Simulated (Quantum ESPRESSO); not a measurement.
**Short convergence ladders for TlBr (Pm-3m, 2 atoms in the cell)**

```
CELL_PARAMETERS angstrom
      4.00197     0.00000     0.00000
      0.00000     4.00197     0.00000
      0.00000     0.00000     4.00197
ATOMIC_POSITIONS crystal
  Tl 0.00000 0.00000 0.00000
  Br 0.50000 0.50000 0.50000
```

Base method: LDA (PZ), GBRV 1.5 ultrasoft (LDA) pseudopotentials (plane waves; Quantum ESPRESSO).

Base settings: ecutwfc = 40 Ry; ecutrho = 200 Ry; occupations = smearing; smearing = fermi-dirac; degauss = 0.000734986 Ry; potentials = {Tl: tl_lda_v1.2.uspp.F.UPF, Br: br_lda_v1.4.uspp.F.UPF}; K_POINTS = automatic 6 6 6 0 0 0; conv_thr = 1e-09 Ry; mixing_beta = 0.5.

**Zone-centre phonons against the cutoff**

In this ladder: occupations = fixed; smearing = default; degauss = default; nbnd = 16; ph.x.tr2_ph = 1e-14; ph.x.fildyn = dyn.G; ph.x.epsil = true; dynmat.x.fildyn = dyn.G; dynmat.x.asr = crystal. Moved along: ecutrho.

The mesh stays at the base's, so the ladder's end is converged at best in this setting alone.

Only quantities that move along the ladder and can be compared are tabulated.

| ecutwfc | largest Born charge (mean of the diagonal) (e) |
|---|---|
| 20 Ry | 1.224 |
| 24 Ry | 1.833 |
| 28 Ry | 2.096 |
| 40 Ry | 2.080 |
| 60 Ry | 2.103 |

Coarsest ecutwfc that holds the largest Born charge (mean of the diagonal) within 0.05 e of the last step, with all finer ones: 28 Ry; the step before is off by 0.27 e.

**The dielectric constant against the mesh**

In this ladder: occupations = fixed; smearing = default; degauss = default; nbnd = 16; ph.x.tr2_ph = 1e-14; ph.x.trans = false; ph.x.epsil = true; ph.x.zeu = true.

Only quantities that move along the ladder and can be compared are tabulated.

| K_POINTS | largest Born charge (mean of the diagonal) (e) | mean ε∞ |
|---|---|---|
| automatic 2 2 2 0 0 0 | 3.202 | 26.322 |
| automatic 4 4 4 0 0 0 | 2.123 | 7.572 |
| automatic 6 6 6 0 0 0 | 2.080 | 6.437 |
| automatic 10 10 10 0 0 0 | 2.078 | 6.245 |
| automatic 15 15 15 0 0 0 | 2.079 | 6.236 |

Coarsest K_POINTS that holds the mean ε∞ within 0.05 of the last step, with all finer ones: automatic 10 10 10 0 0 0; the step before is off by 0.20.

Coarsest K_POINTS that holds the largest Born charge (mean of the diagonal) within 0.02 e of the last step, with all finer ones: automatic 6 6 6 0 0 0; the step before is off by 0.045 e.

On the base run: the starting cell has typed, rounded lattice constants, without a prior relaxation at this level. Its lattice was rescaled by up to half a per cent. In the base run, with a pressure of about -4 GPa the cell is away from its equilibrium volume at this level.
